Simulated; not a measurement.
The starting structures come from a database of crystals and need not be the phases stable at ambient conditions.

 Where the default PAW files enter, the runs use the earlier of the program's two default sets.

Crystal: WSe$_{2}$ (P-6m2, not sure to be the ambient phase, 3 atoms a cell, 21.9 Å³ an atom); both levels run on this one cell.

Complex bands along the normal of (001) by the program (plane waves, PAW, no spin-orbit coupling). r2SCAN gives a gap of 1.41 eV and a slowest mid-gap decay of 0.244 1/Å.

Q: What does PBE give on the same cell, and what does that do to the current through 2 nm?

A: Gap 1.27 eV, κ = 0.233 1/Å. The mid-gap transmission through 2 nm changes by exp(2 × 20 × (0.244 − 0.233)) = a factor of 1.6 against r2SCAN.

The program is a code for electronic structure.
